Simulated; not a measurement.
Structure of partly ordered Si41 on bcc W (110) (periodic cell): Atoms 1 to 36 are the crystal's; the lateral cell is the crystal's, and c was relaxed. No test for moments was run.

```yaml
crystal:
  lattice:
    - [9.55287, 0.00000, 0.00000]
    - [0.00000, 9.00653, 0.00000]
    - [0.00000, 0.00000, 17.15599]
  atoms:
    - { symbol: W, position: [0.99671, 0.99536, 0.01296] }
    - { symbol: W, position: [0.16661, 0.24144, 0.01522] }
    - { symbol: W, position: [0.99793, 0.49283, 0.00744] }
    - { symbol: W, position: [0.16286, 0.74502, 0.01669] }
    - { symbol: W, position: [0.33215, 0.99350, 0.01305] }
    - { symbol: W, position: [0.49770, 0.24727, 0.01847] }
    - { symbol: W, position: [0.33030, 0.49844, 0.01617] }
    - { symbol: W, position: [0.49966, 0.74547, 0.01771] }
    - { symbol: W, position: [0.66500, 0.99571, 0.01683] }
    - { symbol: W, position: [0.83161, 0.24320, 0.01609] }
    - { symbol: W, position: [0.66674, 0.49212, 0.01579] }
    - { symbol: W, position: [0.83198, 0.74582, 0.01667] }
    - { symbol: W, position: [0.16514, 0.99713, 0.14583] }
    - { symbol: W, position: [0.99868, 0.24698, 0.14380] }
    - { symbol: W, position: [0.16234, 0.49502, 0.14437] }
    - { symbol: W, position: [0.99830, 0.74593, 0.14334] }
    - { symbol: W, position: [0.49622, 0.99583, 0.14586] }
    - { symbol: W, position: [0.33064, 0.24600, 0.14625] }
    - { symbol: W, position: [0.49819, 0.49542, 0.14665] }
    - { symbol: W, position: [0.33159, 0.74556, 0.14696] }
    - { symbol: W, position: [0.83306, 0.99599, 0.14519] }
    - { symbol: W, position: [0.66404, 0.24619, 0.14644] }
    - { symbol: W, position: [0.83370, 0.49597, 0.14379] }
    - { symbol: W, position: [0.66489, 0.74521, 0.14521] }
    - { symbol: W, position: [0.99787, 0.99494, 0.27652] }
    - { symbol: W, position: [0.16131, 0.24807, 0.27526] }
    - { symbol: W, position: [0.99561, 0.50179, 0.27645] }
    - { symbol: W, position: [0.16331, 0.74630, 0.27323] }
    - { symbol: W, position: [0.32943, 0.99228, 0.27888] }
    - { symbol: W, position: [0.49469, 0.24684, 0.27669] }
    - { symbol: W, position: [0.32920, 0.49922, 0.27879] }
    - { symbol: W, position: [0.50049, 0.74282, 0.27526] }
    - { symbol: W, position: [0.66259, 0.99516, 0.27492] }
    - { symbol: W, position: [0.83234, 0.24395, 0.27149] }
    - { symbol: W, position: [0.66850, 0.49760, 0.27693] }
    - { symbol: W, position: [0.83327, 0.74955, 0.27273] }
    - { symbol: Si, position: [0.55731, 0.48412, 0.52350] }
    - { symbol: Si, position: [0.54424, 0.95677, 0.53027] }
    - { symbol: Si, position: [0.50450, 0.91124, 0.39519] }
    - { symbol: Si, position: [0.15704, 0.58153, 0.88542] }
    - { symbol: Si, position: [0.00040, 0.17870, 0.39351] }
    - { symbol: Si, position: [0.61789, 0.71874, 0.57933] }
    - { symbol: Si, position: [0.84314, 0.41047, 0.39416] }
    - { symbol: Si, position: [0.18852, 0.13980, 0.50276] }
    - { symbol: Si, position: [0.50276, 0.06763, 0.89784] }
    - { symbol: Si, position: [0.16544, 0.91696, 0.40060] }
    - { symbol: Si, position: [0.95831, 0.49845, 0.60683] }
    - { symbol: Si, position: [0.82650, 0.05710, 0.88912] }
    - { symbol: Si, position: [0.32381, 0.32112, 0.90130] }
    - { symbol: Si, position: [0.99770, 0.81228, 0.89109] }
    - { symbol: Si, position: [0.16870, 0.04195, 0.89026] }
    - { symbol: Si, position: [0.63715, 0.48293, 0.79697] }
    - { symbol: Si, position: [0.31363, 0.51703, 0.70362] }
    - { symbol: Si, position: [0.15278, 0.44699, 0.39233] }
    - { symbol: Si, position: [0.47859, 0.87210, 0.78945] }
    - { symbol: Si, position: [0.32769, 0.69586, 0.39638] }
    - { symbol: Si, position: [0.32457, 0.18526, 0.38998] }
    - { symbol: Si, position: [0.52826, 0.65897, 0.70716] }
    - { symbol: Si, position: [0.50182, 0.45013, 0.39041] }
    - { symbol: Si, position: [0.14414, 0.40109, 0.52793] }
    - { symbol: Si, position: [0.66349, 0.82500, 0.89493] }
    - { symbol: Si, position: [0.66398, 0.19185, 0.38616] }
    - { symbol: Si, position: [0.33276, 0.79400, 0.89743] }
    - { symbol: Si, position: [0.36759, 0.37775, 0.58960] }
    - { symbol: Si, position: [0.00466, 0.26876, 0.89364] }
    - { symbol: Si, position: [0.82215, 0.58179, 0.89186] }
    - { symbol: Si, position: [0.79034, 0.37014, 0.52815] }
    - { symbol: Si, position: [0.74843, 0.10371, 0.50553] }
    - { symbol: Si, position: [0.40571, 0.31465, 0.77234] }
    - { symbol: Si, position: [0.37392, 0.10665, 0.59563] }
    - { symbol: Si, position: [0.98620, 0.71215, 0.39616] }
    - { symbol: Si, position: [0.69150, 0.68201, 0.39640] }
    - { symbol: Si, position: [0.35822, 0.07385, 0.73130] }
    - { symbol: Si, position: [0.82491, 0.94700, 0.39388] }
    - { symbol: Si, position: [0.66648, 0.27617, 0.89685] }
    - { symbol: Si, position: [0.84483, 0.66386, 0.51730] }
    - { symbol: Si, position: [0.50065, 0.56211, 0.90339] }
```

Level of theory: PBE, scalar-relativistic without spin-orbit coupling (plane waves to 420 eV, PAW).

The film was packed at random, melted and quenched on the CHGNet potential while the crystal's atoms were held, annealed with the faces free, and all was then relaxed with DFT. The hot cell started wider than the set density and was brought back towards it in steps. It is the lowest in DFT energy of 8 quenches. It is a model cell: composition and starting density were chosen by hand. No dispersion term was used.

Bonds are counted up to W-W 3.44 Å, W-Si 2.98 Å, Si-Si 2.74 Å.

### Question
Which bonds join crystal and film, and how many per nm² of interface (two interfaces a cell)?

### Answer
W-Si: 72 (41.8 per nm²).

### Question
Give the coordination and bond lengths of the film's atoms.

### Answer

```json
{
  "Mean coordination of Si": "5.02 (3 with 3, 13 with 4, 9 with 5, 13 with 6, 2 with 7, 1 with 8)",
  "Mean Si-Si bond": "2.500 Å (spread 0.121 Å, 67 counted)",
  "Bond angle at Si": "mean 97.3°, spread 30.3°"
}
```
